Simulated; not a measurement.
TlBr under load (space group Cmmm), r2SCAN+D4 with spin-orbit coupling, rigid bands. Condition of this run: uniaxial stress along [110] of -1 GPa (compression positive) (the target of the relaxation). Band gap 1.60 eV, N_c = 4.76e18 cm⁻³ and N_v = 1.69e19 cm⁻³ at 300 K, conductivity masses along x (a = (4.03, 0.11, 0.00) Å; b = (0.11, 4.03, 0.00) Å; c = (0.00, 0.00, 3.96) Å) of 0.336 mₑ (electrons) and 0.428 mₑ (holes). Take k_BT = 0.02585 eV.

Question: What thermal injection velocity √(2k_BT/πm) limits a ballistic channel along the direction named?

Answer: 9.28e6 cm/s for electrons and 8.22e6 cm/s for holes, a ratio of √(m_h/m_e) = 1.13, for dilute carriers.

Question: Find the intrinsic carrier density and the intrinsic Fermi level.

Answer: n_i = √(N_c N_v) exp(−E_g/2k_BT) = 8.97e18 × exp(−30.95) = 3.3e5 cm⁻³. The level lies (k_BT/2) ln(N_v/N_c) = 16 meV from mid-gap (positive towards the conduction band). Each 0.1 eV added to the gap lowers n_i by a factor of 6.9.

Question: What built-in voltage has an abrupt junction with N_A = 1e16 and N_D = 1e17 cm⁻³, all dopants ionised?

Answer: V_bi = E_g/e − (k_BT/e) ln(N_c N_v/(N_A N_D)) = 1.60 − 0.02585 × 11.30 = 1.31 V, for the computed gap.

Rigid bands with the computed gap; masses take one relaxation time for all states. Geometry: cell and atoms relaxed with r2SCAN+D4.
